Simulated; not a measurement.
A thermal frame of WS2 (2H layers), cell W32S64, begun in the crystal structure [in the run: it stayed crystalline; mean temperature 752 K (target 750 K); density 7.59 g/cm³, volume +2 % from the start crystal's], from MD with PBE + D3(BJ) at 750 K. Computed with PBE + D3(BJ) (plane waves, PAW).

```json
{
  "plane_wave_cutoff": "420 eV",
  "k-points": "Γ only",
  "Fermi-Dirac width": "0.065 eV",
  "spin": "not polarised; no spin-orbit coupling"
}
```

A check of the k-sampling: on the last frame of the same run a denser mesh moved the PBE + D3(BJ) forces by 0.024 eV/Å rms, the static pressure by -0.40 GPa and the free energy by -18 meV/atom.

```
CELL_PARAMETERS angstrom
     12.67045     0.00000     0.00000
      0.00000    11.01641     0.00000
      0.00000     0.00000    12.43351
ATOMIC_POSITIONS crystal
  S  0.11511 0.10055 0.36357
  S  0.99726 0.16601 0.88751
  S  0.99790 0.16879 0.62496
  S  0.11393 0.09636 0.10970
  S  0.24153 0.34112 0.36311
  S  0.10773 0.43299 0.86817
  S  0.10859 0.39175 0.61936
  S  0.99948 0.33341 0.11533
  W  0.11888 0.08526 0.74856
  W  0.98338 0.18159 0.24069
  W  0.24073 0.33071 0.75733
  W  0.11572 0.42883 0.24564
  S  0.11488 0.61377 0.36195
  S  0.99101 0.68211 0.86345
  S  0.98132 0.67129 0.62005
  S  0.11736 0.59182 0.11510
  S  0.24721 0.82688 0.35910
  S  0.11641 0.92160 0.87361
  S  0.11814 0.92416 0.62376
  S  0.98219 0.84722 0.10989
  W  0.10628 0.58994 0.73780
  W  0.99105 0.67040 0.22737
  W  0.24441 0.82841 0.74543
  W  0.12116 0.92869 0.25104
  S  0.35708 0.09444 0.37554
  S  0.23671 0.17637 0.87235
  S  0.24578 0.17042 0.62860
  S  0.36518 0.08823 0.11008
  S  0.48581 0.35114 0.36841
  S  0.37454 0.40590 0.87746
  S  0.36959 0.40805 0.63798
  S  0.23830 0.33931 0.11087
  W  0.37189 0.09316 0.76272
  W  0.24406 0.18238 0.23920
  W  0.50089 0.33325 0.76010
  W  0.35717 0.42549 0.23922
  S  0.35192 0.59167 0.36062
  S  0.23118 0.66281 0.86773
  S  0.24544 0.66602 0.62312
  S  0.35506 0.58312 0.10657
  S  0.49095 0.82829 0.36544
  S  0.37186 0.92718 0.87943
  S  0.36960 0.92752 0.63217
  S  0.23389 0.85351 0.11514
  W  0.37484 0.58453 0.76006
  W  0.24250 0.67440 0.22519
  W  0.49939 0.82053 0.74412
  W  0.35910 0.92851 0.24560
  S  0.60985 0.09011 0.37899
  S  0.51871 0.16319 0.88833
  S  0.50717 0.16203 0.63563
  S  0.60696 0.09747 0.12462
  S  0.73846 0.35232 0.36738
  S  0.62328 0.41937 0.88178
  S  0.61060 0.41623 0.63381
  S  0.48677 0.34481 0.10332
  W  0.62600 0.07204 0.75056
  W  0.49134 0.18075 0.24692
  W  0.74064 0.33079 0.75418
  W  0.61215 0.42905 0.24159
  S  0.59940 0.59171 0.36378
  S  0.48645 0.67478 0.88638
  S  0.49801 0.65788 0.63456
  S  0.62682 0.59855 0.11426
  S  0.74569 0.84384 0.38191
  S  0.62464 0.90778 0.86955
  S  0.62153 0.91939 0.62138
  S  0.48020 0.84150 0.11975
  W  0.62235 0.58493 0.75655
  W  0.48083 0.67416 0.23877
  W  0.75312 0.82908 0.74398
  W  0.60996 0.92382 0.25135
  S  0.86660 0.10441 0.36499
  S  0.74479 0.16582 0.87609
  S  0.74775 0.16781 0.62426
  S  0.85272 0.08312 0.11358
  S  0.99812 0.34610 0.37176
  S  0.85517 0.40800 0.88127
  S  0.87380 0.42762 0.62769
  S  0.73158 0.33474 0.11642
  W  0.86184 0.07979 0.75476
  W  0.72962 0.17958 0.25590
  W  0.98905 0.32369 0.74895
  W  0.86990 0.42823 0.23742
  S  0.87039 0.58593 0.36737
  S  0.73658 0.67542 0.87919
  S  0.75007 0.65603 0.62791
  S  0.85028 0.59058 0.10510
  S  0.98996 0.84074 0.35804
  S  0.86469 0.91400 0.88792
  S  0.87015 0.92388 0.61319
  S  0.72949 0.84834 0.12749
  W  0.86622 0.57789 0.75580
  W  0.73669 0.68072 0.24122
  W  0.99070 0.83917 0.74737
  W  0.86268 0.92566 0.24427
```

Give the forces on atoms 13, 30, 44, 54, 82, 88 (eV/Å), the Kohn-Sham gap at the supercell's Γ point.


```csv
atom,Fx Fy Fz
S13,0.182 -1.760 -0.246
S30,-1.013 1.280 1.383
S44,0.590 -0.365 -0.535
S54,-0.152 0.128 0.609
W82,1.302 -0.768 -2.857
S88,1.393 0.093 0.931
```
- Kohn-Sham gap at the supercell's Γ point = 0.95 eV
